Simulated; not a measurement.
SrO, response to strain

Start from SrO in the rock salt structure (space group Fm-3m, No. 225; a = 5.122 Å). Axes: x, y, z lie along the cube axes.

Strains are applied to the cell and any free atomic positions relax; under biaxial strain the out-of-plane vector relaxes too.

Level of theory: PBEsol (plane waves to 420 eV, PAW, no spin-orbit coupling).

Notes on the quantities. energy relative to the base: free energy F.

| biaxial strain, plane normal [001], relaxed out of plane (%) | energy relative to the base (meV/atom) |
|---|---|
| -3 | 22.2 |
| -2.5 | ? |
| -2 | 9.4 |
| -1.5 | 5.2 |
| -1 | 2.2 |
| -0.5 | 0.5 |
| 0 | 0.0 |

Question: Fit ΔE = Aε² + Bε³ (ε in %) to the rows shown and predict the withheld row.

Answer: Least squares on the printed values gives A = 2.12 and B = -0.12 meV/atom (largest residual 0.0 meV/atom); this predicts 15.1 meV/atom, and the run gives 15.1 meV/atom, in agreement.

No phonon test of stability was made.

The program is a code for electronic structure.
